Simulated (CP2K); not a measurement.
A relaxation of the atoms of Se (C2, 3 atoms in the cell) with CP2K.

Computed with LDA (Pade form), GPW, DZVP-MOLOPT-SR-GTH basis, GTH-PADE potentials (GTH_POTENTIALS) in CP2K.

The change in words: one atom moved by 0.15 angstrom; EPS_SCF: 1e-06 → 1e-07; EXTRAPOLATION: default → USE_GUESS; MAX_FORCE: default → 1E-3; RMS_FORCE: default → 6E-4. Reference geometry:
```yaml
crystal:
  lattice:
    - [4.38311, 0.00000, 0.00000]
    - [-2.19156, 3.79589, 0.00000]
    - [0.00000, 0.00000, 4.96485]
  atoms:
    - { symbol: Se, position: [0.00000, 0.22500, 0.66667] }
    - { symbol: Se, position: [0.77500, 0.77500, 0.00000] }
    - { symbol: Se, position: [0.22500, 0.00000, 0.33333] }
```

Reference input (self-consistent single point, DFT LDA (Pade form), GPW, DZVP-MOLOPT-SR-GTH basis, GTH-PADE potentials (GTH_POTENTIALS)): CUTOFF = 400 Ry; REL_CUTOFF = 40 Ry; SMEAR/METHOD = FERMI_DIRAC; ELECTRONIC_TEMPERATURE = 116.05 K; KPOINTS/SCHEME = MONKHORST-PACK 5 5 3; XC_FUNCTIONAL = PADE; Se/BASIS_SET = DZVP-MOLOPT-SR-GTH-q6; Se/POTENTIAL = GTH-PADE-q6; METHOD = GPW; EPS_DEFAULT = 1e-10; NGRIDS = 4; SCF_GUESS = ATOMIC. This run's input differs from it in these lines:

```diff
@@ -2,3 +2,3 @@
   PROJECT scf
-  RUN_TYPE ENERGY_FORCE
+  RUN_TYPE GEO_OPT
   PRINT_LEVEL MEDIUM
@@ -14,2 +14,3 @@
       EPS_DEFAULT 1E-10
+      EXTRAPOLATION USE_GUESS
     &END QS
@@ -22,3 +23,3 @@
       SCF_GUESS ATOMIC
-      EPS_SCF 1E-6
+      EPS_SCF 1E-7
       MAX_SCF 100
@@ -70,5 +71,5 @@
       SCALED
-      Se       0.00000000     0.22500000     0.66666667
-      Se       0.77500000     0.77500000     0.00000000
-      Se       0.22500000     0.00000000     0.33333333
+      Se       0.00000000     0.22500000     0.66666700
+      Se       0.80922200     0.80922200     0.00000000
+      Se       0.22500000     0.00000000     0.33333300
     &END COORD
@@ -86,2 +87,18 @@
 &END FORCE_EVAL
+&MOTION
+  &GEO_OPT
+    OPTIMIZER BFGS
+    MAX_ITER 60
+    MAX_FORCE 1E-3
+    RMS_FORCE 6E-4
+  &END GEO_OPT
+  &PRINT
+    &CELL ON
+    &END CELL
+    &RESTART OFF
+    &END RESTART
+    &RESTART_HISTORY OFF
+    &END RESTART_HISTORY
+  &END PRINT
+&END MOTION
```

The program printed (abridged):

```
 SCF WAVEFUNCTION OPTIMIZATION

  Step     Update method      Time    Convergence         Total energy    Change
     1 NoMix/Diag. 0.30E+00      -     0.44183213       -28.5919154285 -2.86E+01
     2 Broy./Diag. 0.30E+00      -     0.00550598       -28.6335154705 -4.16E-02
     3 Broy./Diag. 0.30E+00      -     0.02102157       -28.5207009186  1.13E-01
     4 Broy./Diag. 0.30E+00      -     0.00111385       -28.4825881504  3.81E-02
     5 Broy./Diag. 0.30E+00      -     0.00225207       -28.4614342939  2.12E-02
     6 Broy./Diag. 0.30E+00      -     0.00026276       -28.4528050954  8.63E-03
   [... 7 lines left out ...]
    14 Broy./Diag. 0.30E+00      -     0.00000308       -28.4488459996 -5.18E-06
    15 Broy./Diag. 0.30E+00      -     0.00000078       -28.4488440812  1.92E-06
    16 Broy./Diag. 0.30E+00      -     0.00000110       -28.4488392924  4.79E-06
    17 Broy./Diag. 0.30E+00      -     0.00000008       -28.4488386551  6.37E-07
  *** SCF run converged in    17 steps ***

  Overlap energy of the core charge distribution:               0.00000003759343
  Self energy of the core charge distribution:                -59.73772061093890
  Core Hamiltonian energy:                                     13.21197288983583
  Hartree energy:                                              24.19358806454460
  Exchange-correlation energy:                                 -6.11667903618258
  Electronic entropic energy:                                  -0.00000000000000
  Fermi energy:                                                 0.14318590811323

  Total energy:                                               -28.44883865514763
  Total energy (extrapolated to T->0):                        -28.44883865514763

                     Mulliken Population Analysis

   [... lines left out ...]
  Fermi energy:                                                 0.12025468734612
  Total energy:                                               -28.45415716097674
  Fermi energy:                                                 0.11980088818479
  Total energy:                                               -28.45440579874217
 ***                    GEOMETRY OPTIMIZATION COMPLETED                      ***
  Fermi energy:                                                 0.11980088818479
  Total energy:                                               -28.45440579874217
   [... lines left out ...]
       1     Se       1          5.999959                              0.000041
       2     Se       1          6.000083                             -0.000083
       3     Se       1          5.999959                              0.000041
 # Total charge                             18.000000                  0.000000

 ENERGY| Total FORCE_EVAL ( QS ) energy [hartree]            -28.454405798742165
```

The run converged. 

Summary of the result:
```
Item                                                    Result
------------------------------------------------  ------------
Free energy E − TS                                -774.2838 eV
Top of the valence band (on the code's own zero)       2.84 eV
Gap on the k-point mesh                                1.29 eV
Pressure                                             -2.17 GPa
Largest force (vector length)                       0.002 eV/Å
Relaxation steps                                             6
```

The starting cell has typed, rounded lattice constants, without a prior relaxation at this level. Its lattice was rescaled by up to half a per cent. For this run, on top of that: one atom moved by 0.15 angstrom. Values carry the incompleteness of an atom-centred basis.

Cost on one core of a shared machine: roughly 60 s.
